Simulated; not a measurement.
ZnS: response to strain

The reference is ZnS in the wurtzite structure (space group P6_3mc, No. 186; a = 3.845 Å, c = 6.306 Å). Axes: x lies along a and z along c of the hexagonal cell.

Strains are applied to the cell and any free atomic positions relax; under biaxial strain the out-of-plane vector relaxes too.

Levels (PAW): PBE (420 eV, no spin-orbit coupling); r2SCAN (500 eV, no spin-orbit coupling); HSE06 (420 eV, no SOC); PBE+SOC (420 eV, spin-orbit coupling included).

Band gaps by level, all at the geometries relaxed with PBE:

```json
[
 {"case": "base", "PBE": "2.08 eV", "r2SCAN": "2.64 eV", "HSE06": "3.30 eV", "PBE+SOC": "2.06 eV"},
 {"case": "biaxial strain −1.34 %, plane normal [001], relaxed out of plane", "PBE": "2.09 eV", "r2SCAN": "2.65 eV", "HSE06": "3.31 eV", "PBE+SOC": "2.07 eV"},
 {"case": "isotropic strain +1.38 %", "PBE": "1.90 eV", "r2SCAN": "2.45 eV", "HSE06": "3.10 eV", "PBE+SOC": "1.88 eV"},
 {"case": "isotropic strain +2.93 %", "PBE": "1.71 eV", "r2SCAN": "2.24 eV", "HSE06": "2.88 eV", "PBE+SOC": "1.68 eV"},
 {"case": "uniaxial strain ε_xx = +2.68 %", "PBE": "1.94 eV", "r2SCAN": "2.49 eV", "HSE06": "3.15 eV", "PBE+SOC": "1.93 eV"},
 {"case": "uniaxial strain ε_zz = +3.20 %", "PBE": "1.85 eV", "r2SCAN": "2.39 eV", "HSE06": "3.04 eV", "PBE+SOC": "1.82 eV"}
]
```

Single points use the geometry relaxed with PBE. Differences between runs with and without spin-orbit coupling are approximate. Stability against distortions was not tested.
